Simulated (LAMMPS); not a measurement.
Surface tension of liquid Cu over temperature.

All values are model results, not measurements: classical MD, pair style eam/fs, file CuZr_mm.eam.fs, run in LAMMPS.

| T (K) | surface tension | excess energy |
|---|---|---|
| 1360 | 0.53 ± 0.03 N/m | 0.89 J/m² |
| 1560 | 0.53 ± 0.03 N/m | 0.80 J/m² |
| 1830 | 0.49 ± 0.02 N/m | 0.82 J/m² |

The ± values are statistical; the model's systematic error is not in them. That error is large here: the potential was made for Cu–Zr alloys, and its surface tensions for pure copper lie far below the measured ones.
